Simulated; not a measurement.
The starting structures come from a database of crystals and need not be the phases stable at ambient conditions.

By LDA and PBEsol, the system below comes out a metal.

Data:

```
Al2Cu
1.0
    4.06067     0.00000     0.00000
    0.00000     4.06067     0.00000
    2.03034    -2.03034     2.85109
Al Cu
2 1
Cartesian
  2.03034   0.00000   1.42555
  4.06067   2.03034   1.42555
  2.03034   2.03034   0.00000
```

Space group of this cell: I4/mmm. The cell is taken as given.

The current runs along the normal of the first two printed vectors, the (001) plane. All runs by the program, plane waves and PAW, without spin-orbit coupling; the base is PBEsol.

```json
[
 {"run": "base", "mean pressure (GPa)": "-0.1", "G/A, both spins (10¹⁵ S/m²)": "0.82"},
 {"run": "all lengths scaled by 0.98", "mean pressure (GPa)": "7.1", "G/A, both spins (10¹⁵ S/m²)": "0.83"},
 {"run": "all lengths scaled by 1.02", "mean pressure (GPa)": "-5.5", "G/A, both spins (10¹⁵ S/m²)": "___"},
 {"run": "lda in place of pbesol", "mean pressure (GPa)": "-3.2", "G/A, both spins (10¹⁵ S/m²)": "0.82"},
 {"run": "lengths across the current scaled by 0.98, ions clamped", "mean pressure (GPa)": "4.5", "G/A, both spins (10¹⁵ S/m²)": "0.83"},
 {"run": "lengths across the current scaled by 1.02, ions clamped", "mean pressure (GPa)": "-3.9", "G/A, both spins (10¹⁵ S/m²)": "0.77"},
 {"run": "lengths along the current scaled by 0.97, ions clamped", "mean pressure (GPa)": "3.3", "G/A, both spins (10¹⁵ S/m²)": "0.82"},
 {"run": "lengths along the current scaled by 1.03, ions clamped", "mean pressure (GPa)": "-3.0", "G/A, both spins (10¹⁵ S/m²)": "0.80"}
]
```

Problem. What belongs in the gaps?

Solution. 
- all lengths scaled by 1.02, G/A, both spins (10¹⁵ S/m²): 0.78
